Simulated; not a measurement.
Base system: PbI2 in the CdI2 type structure (space group P-3m1, No. 164; a = 4.559 Å, c = 6.973 Å). Axes: x lies along a and z along c of the hexagonal cell.

Structures relaxed with Kohn–Sham DFT with the PBE-D3(BJ) functional, run with PAW and 420 eV plane waves, no spin-orbit coupling.

Base:

Simulated powder pattern, Cu Kα1, λ = 1.54056 Å (kinematic, ideal powder, no thermal factors, no anomalous dispersion; the 14 strongest lines at most, above 2 %, up to 2θ = 90°):

```json
[
 {"2θ (°)": "12.68", "I/Imax (%)": "25", "hkl": "(001)"},
 {"2θ (°)": "25.91", "I/Imax (%)": "100", "hkl": "(011)"},
 {"2θ (°)": "34.29", "I/Imax (%)": "56", "hkl": "(102)"},
 {"2θ (°)": "39.50", "I/Imax (%)": "36", "hkl": "(110)"},
 {"2θ (°)": "41.65", "I/Imax (%)": "9.0", "hkl": "(111)"},
 {"2θ (°)": "45.23", "I/Imax (%)": "15", "hkl": "(103)"},
 {"2θ (°)": "47.85", "I/Imax (%)": "19", "hkl": "(201)"},
 {"2θ (°)": "53.28", "I/Imax (%)": "16", "hkl": "(022)"},
 {"2θ (°)": "56.50", "I/Imax (%)": "11", "hkl": "(113)"},
 {"2θ (°)": "63.72", "I/Imax (%)": "16", "hkl": "(121)"},
 {"2θ (°)": "67.60", "I/Imax (%)": "13", "hkl": "(114)"},
 {"2θ (°)": "68.32", "I/Imax (%)": "15", "hkl": "(212)"},
 {"2θ (°)": "71.72", "I/Imax (%)": "6.6", "hkl": "(015)"},
 {"2θ (°)": "75.67", "I/Imax (%)": "6.8", "hkl": "(213)"}
]
```

The change: the symmetric strain tensor [-0.0022 -0.0165 0.0159; -0.0165 0.0206 -0.0077; 0.0159 -0.0077 -0.0076]; the atoms relax in the strained cell.

After the change:

Simulated powder pattern, Cu Kα1, λ = 1.54056 Å (kinematic, ideal powder, no thermal factors, no anomalous dispersion; the 14 strongest lines at most, above 2 %, up to 2θ = 90°):

| 2θ (°) | d (Å) | I/Imax (%) | hkl |
|---|---|---|---|
| 12.79 | 6.916 | 75 | (001) |
| 25.23 | 3.527 | 98 | (1 -1 1) |
| 25.74 | 3.459 | 100 | (011) |
| 26.41 | 3.371 | 97 | (1 0 -1) |
| 33.57 | 2.667 | 24 | (1 -1 2) |
| 33.89 | 2.643 | 36 | (0 1 -2) |
| 34.26 | 2.615 | 32 | (102) |
| 34.80 | 2.576 | 38 | (-1 1 2) |
| 38.35 | 2.345 | 38 | (1 -2 0) |
| 39.50 | 2.280 | 35 | (110) |
| 39.62 | 2.273 | 34 | (2 -1 0) |
| 46.76 | 1.941 | 20 | (0 2 -1) |
| 47.57 | 1.910 | 20 | (-2 2 1) |
| 52.91 | 1.729 | 24 | (004) |

The indices refer to the base's conventional cell; one index is shown for lines that coincide. The space group is now P-1 (No. 2).

Whether these cells are dynamically stable was not tested.
